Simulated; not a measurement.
Base system: YN in the rock salt structure (space group Fm-3m, No. 225; a = 4.8561 Å). Axes: x, y, z lie along the cube axes.

All numbers come from DFT with PBEsol, PAW potentials and a 420 eV plane-wave cutoff, without spin-orbit coupling.

For the base:

The shortest interatomic distance comes out as 4.588 bohr, the pressure is 0.0 GPa and the band gap is 0.08 eV.

One thing is altered: uniaxial strain ε_yy = −4.08 %, all other strain components held at zero, atoms relaxed at fixed cell.

Q: Predict the new energy relative to the base, shortest interatomic distance, pressure and band gap.

A: The energy increases by 31 meV/atom; the shortest interatomic distance decreases by 0.187 bohr (4.588 bohr → 4.401 bohr); the pressure (mean of the normal stresses, compression positive) goes from zero to 8.5 GPa; the band gap goes from 0.08 eV to zero.

The mesh was chosen for an insulator and is coarse for the gapless case. No phonon test of stability was made. The base started in Pnma and relaxed to Fm-3m at this level. The final runs are not spin-polarised. The zero or small gap of YN can change with the level of theory.
